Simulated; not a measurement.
Some atoms of an NVE trajectory of InN (zinc blende; a metastable form), cell In32N32, with the crystal as the starting point [in the run: it stayed crystalline; mean temperature 403 K (target 420 K); density 6.55 g/cm³, volume +6 % from the start crystal's]; time step 1.5 fs, velocity Verlet. These are PBE (plane waves, PAW) values and carry that method's errors. On the run's last frame a denser k-mesh moved the forces by 0.024 eV/Å rms, the static pressure by -0.52 GPa and the free energy by -22 meV/atom, which is about how far such values are converged.

```
atom  mass (u)                 x y z (Å)                       v (Å/fs)                F (eV/Å)
----  --------  ------------------------  -----------------------------  ----------------------
In16   114.818   2.52540 2.48625 5.04805    0.002643 0.002107 -0.001159   0.5016 0.7766 -0.5291
N19     14.007   3.80690 6.48920 1.30761   0.005300 -0.000136 -0.004436  0.8017 -1.0223 -0.4563
N27     14.007   3.81703 6.47614 6.07914   -0.003570 0.000428 -0.000487   0.6725 -1.0247 1.5440
In30   114.818   0.01054 7.64201 7.49088    -0.001124 0.001977 0.002558    0.5451 1.2008 0.2032
N33     14.007   6.42415 1.29712 3.62715  -0.007694 -0.004739 -0.003880   -0.4229 0.1478 0.8380
In37   114.818  5.18422 0.07938 -0.11792    0.000705 0.001284 -0.000981   -0.2738 0.7411 0.6197
In45   114.818   5.03151 0.03245 4.93172     0.000652 0.000061 0.000811    0.7403 0.1097 0.1942
In53   114.818   5.12230 5.07806 0.02966    0.002469 0.000629 -0.001275  -0.0854 0.4631 -0.4031
```

Give their positions one step later.

x' = x + vΔt + FΔt²/(2m), with 1 eV/(Å·u) = 0.0096485 Å/fs².
| atom | x' y' z' (Å) |
|---|---|
| In16 | 2.52941 2.48948 5.04626 |
| N19 | 3.81547 6.48820 1.30061 |
| N27 | 3.81220 6.47598 6.07961 |
| In30 | 0.00891 7.64509 7.49474 |
| N33 | 6.41228 1.29013 3.62198 |
| In37 | 5.18526 0.08137 -0.11934 |
| In45 | 5.03255 0.03256 4.93295 |
| In53 | 5.12600 5.07904 0.02771 |
